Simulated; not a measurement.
System: GaSe (P-6m2, No. 187). Method: PBE-D3(BJ) (PAW).

**Question.** Estimate the interlayer binding energy, layer repeat distance and gap between the layers that the calculation returns.

**Answer.** 
- interlayer binding energy: 19.0 meV/Å²
- layer repeat distance: 7.935 Å
- gap between the layers: 3.139 Å

Computed values are for the static lattice.

Computing time: very roughly 5 core-minutes.
